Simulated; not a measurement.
The starting structures come from a database of crystals and need not be the phases stable at ambient conditions.

 Where the default PAW files enter, the runs use the earlier of the program's two default sets.

## Evanescent states of AlPO4 (I-4, not sure to be the ambient phase, 6 atoms a cell, 15.5 Å³ an atom, 3 GPa at this level) along the normal of (100)

Computed with PBEsol (plane waves, PAW).

The gap is the functional's own, uncorrected, and κ follows it; spin-orbit coupling is left out. Mid-gap values are interpolated between the computed energies.

Energies count from the valence-band top; κ is the least over a 6×4 mesh across the current.

| E (eV) | κ (1/Å) | where |
|---|---|---|
| 0.14 | 0.347 | Γ |
| 0.41 | 0.484 | Γ |
| 0.68 | 0.559 | Γ |
| 0.94 | 0.572 | Γ |
| 1.22 | 0.572 | Γ |
| 1.49 | 0.571 | Γ |
| 1.75 | 0.568 | Γ |
| 2.02 | 0.564 | Γ |
| 2.29 | 0.557 | Γ |
| 2.56 | 0.549 | Γ |
| 2.83 | 0.538 | Γ |
| 3.10 | 0.524 | Γ |
| 3.38 | 0.509 | Γ |
| 3.65 | 0.490 | Γ |
| 3.92 | 0.468 | Γ |
| 4.18 | 0.443 | Γ |
| 4.46 | 0.413 | Γ |
| 4.72 | 0.378 | Γ |
| 5.00 | 0.335 | Γ |
| 5.26 | 0.282 | Γ |
| 5.54 | 0.209 | Γ |
| 5.80 | 0.070 | Γ |

### Question
How thick must the barrier be to attenuate the transmission by 10^4 when the electrodes' Fermi level lies at 2.56 eV, and what attenuation does that film give at 3.92 eV?

### Answer
d = 4 ln 10 / (2 × 0.549) = 8.4 Å. At 3.92 eV it gives 4 × 0.468/0.549 = 3.4 decades.
